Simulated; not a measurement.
Relaxation of the outer planes of the (210) surface of fcc Al in its 1x1 cell, outermost plane spacing 0.90 Å in the ideal cut.

All values below come from PBE (plane waves to 420 eV, PAW).

Set-up: 12 atoms, 9.9 Å thick at the start (thin: gaps and levels are the slab's own); mesh 10x8x1; 0.1 eV smearing; dipole correction on; all atoms relaxed; held to the part of the start's symmetry that mesh and held atoms allow; no spin, no spin-orbit, no U.

```json
[
 {"plane": "1", "atoms": "Al", "bulk spacing to the next (Å)": "0.904", "relaxed spacing (Å)": "___", "change (%)": "___", "rumpling (Å)": "0.00"},
 {"plane": "2", "atoms": "Al", "bulk spacing to the next (Å)": "0.904", "relaxed spacing (Å)": "1.028", "change (%)": "13.7", "rumpling (Å)": "0.00"}
]
```

Q: Some entries are withheld; supply them.

A: 
- 1, relaxed spacing (Å): 0.685
- 1, change (%): -24.2
